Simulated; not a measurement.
Cell of (AlAs)11/(MgS)7 zinc blende (110) superlattice on AlAs (MgS held in this type, which need not be the stable form), relaxed at this level with a, b, angles of the cell held:

```yaml
crystal:
  lattice:
    - [4.05122, 0.00000, 0.00000]
    - [0.00000, 5.72716, 0.00000]
    - [0.00000, 0.00000, 36.29194]
  atoms:
    - { symbol: Al, position: [0.00000, 0.99059, 0.00090] }
    - { symbol: As, position: [0.50000, 0.23321, 0.99975] }
    - { symbol: Al, position: [0.50000, 0.47396, 0.05585] }
    - { symbol: As, position: [0.00000, 0.72511, 0.05496] }
    - { symbol: Al, position: [0.00000, 0.97608, 0.11099] }
    - { symbol: As, position: [0.50000, 0.22609, 0.11171] }
    - { symbol: Al, position: [0.50000, 0.47629, 0.16733] }
    - { symbol: As, position: [0.00000, 0.72630, 0.16695] }
    - { symbol: Al, position: [0.00000, 0.97626, 0.22285] }
    - { symbol: As, position: [0.50000, 0.22614, 0.22303] }
    - { symbol: Al, position: [0.50000, 0.47636, 0.27874] }
    - { symbol: As, position: [0.00000, 0.72634, 0.27874] }
    - { symbol: Al, position: [0.00000, 0.97626, 0.33463] }
    - { symbol: As, position: [0.50000, 0.22614, 0.33445] }
    - { symbol: Al, position: [0.50000, 0.47629, 0.39016] }
    - { symbol: As, position: [0.00000, 0.72630, 0.39053] }
    - { symbol: Al, position: [0.00000, 0.97608, 0.44649] }
    - { symbol: As, position: [0.50000, 0.22609, 0.44577] }
    - { symbol: Al, position: [0.50000, 0.47396, 0.50164] }
    - { symbol: As, position: [0.00000, 0.72511, 0.50253] }
    - { symbol: Al, position: [0.00000, 0.99059, 0.55659] }
    - { symbol: As, position: [0.50000, 0.23321, 0.55774] }
    - { symbol: Mg, position: [0.50000, 0.52410, 0.61238] }
    - { symbol: S, position: [0.00000, 0.77952, 0.61234] }
    - { symbol: Mg, position: [0.00000, 0.03981, 0.66778] }
    - { symbol: S, position: [0.50000, 0.28557, 0.66906] }
    - { symbol: Mg, position: [0.50000, 0.53946, 0.72377] }
    - { symbol: S, position: [0.00000, 0.78750, 0.72319] }
    - { symbol: Mg, position: [0.00000, 0.03862, 0.77874] }
    - { symbol: S, position: [0.50000, 0.28669, 0.77874] }
    - { symbol: Mg, position: [0.50000, 0.53946, 0.83371] }
    - { symbol: S, position: [0.00000, 0.78750, 0.83430] }
    - { symbol: Mg, position: [0.00000, 0.03981, 0.88971] }
    - { symbol: S, position: [0.50000, 0.28557, 0.88843] }
    - { symbol: Mg, position: [0.50000, 0.52410, 0.94510] }
    - { symbol: S, position: [0.00000, 0.77952, 0.94514] }
```

Level of theory: PBE (plane waves to 420 eV, PAW). Spin–orbit coupling is left out. Its k-point mesh 6×4×1, Fermi–Dirac width 0.01 eV.

Give the plane-averaged electrostatic potential energy of an electron along the normal (the smooth PAW potential), about its mean over the cell.


```
z (Å) | V (eV)
    0.000 | #################### 0.13
    0.448 | ################### -0.11
    0.747 | ######################## 1.04
    1.195 | ########################## 1.51
    1.643 | ################### -0.02
    2.091 | #################### 0.19
    2.390 | ################### -0.09
    2.838 | ########################## 1.65
    3.286 | ######################## 1.20
    3.584 | ################### -0.06
    4.032 | #################### 0.22
    4.480 | ################### -0.01
    4.929 | ############################ 1.95
    5.227 | ########################### 1.71
    5.675 | ################### -0.03
    6.123 | #################### 0.22
    6.571 | ################### 0.05
    6.870 | ########################## 1.51
    7.318 | ######################### 1.31
    7.766 | ################### -0.05
    8.065 | #################### 0.22
    8.513 | ################### -0.05
    8.961 | ########################### 1.87
    9.409 | ####################### 0.92
    9.708 | ################### -0.05
   10.156 | #################### 0.22
   10.604 | ################### 0.03
   10.903 | ######################### 1.40
   11.351 | ######################### 1.42
   11.799 | ################### -0.04
   12.247 | #################### 0.17
   12.545 | ################### -0.07
   12.993 | ########################### 1.77
   13.441 | ######################## 1.02
   13.740 | ################### -0.06
   14.188 | #################### 0.23
   14.636 | ################### 0.02
   15.084 | ############################ 2.08
   15.383 | ########################## 1.53
   15.831 | ################### -0.02
   16.279 | #################### 0.17
   16.578 | ################### -0.10
   17.026 | ########################### 1.69
   17.474 | ######################## 1.16
   17.922 | ################### -0.04
   18.221 | #################### 0.23
   18.669 | ################### 0.00
   19.117 | ########################### 1.90
   19.565 | ###################### 0.59
   19.863 | ################### -0.13
   20.312 | #################### 0.10
   20.760 | ################### 0.02
   21.058 | ########################## 1.59
   21.506 | ######################### 1.41
   21.954 | ##### -3.31
   22.402 | ## -4.04
   22.701 | ############## -1.25
   23.149 | ############################## 2.40
   23.597 | ####################### 0.81
   23.896 | ######## -2.66
   24.344 |  -4.48
   24.792 | ################# -0.55
   25.240 | ############################## 2.48
   25.539 | ######################### 1.37
   25.987 | ##### -3.34
   26.435 | ## -4.09
   26.734 | ############## -1.24
   27.182 | ############################## 2.41
   27.630 | ###################### 0.52
   28.078 | ## -4.08
   28.376 |  -4.43
   28.824 | ################## -0.25
   29.273 | ############################## 2.47
   29.571 | ######################## 1.19
   30.019 | #### -3.62
   30.467 | ### -3.88
   30.915 | ###################### 0.73
   31.214 | ############################## 2.45
   31.662 | #################### 0.23
   32.110 | # -4.16
   32.558 | ##### -3.36
   32.857 | #################### 0.05
   33.305 | ############################## 2.49
   33.753 | ################# -0.43
   34.052 | #### -3.57
   34.500 | ### -3.84
   34.948 | ####################### 0.79
   35.396 | ############################ 1.96
   35.695 | #################### 0.27
   36.143 | ################### 0.04
```
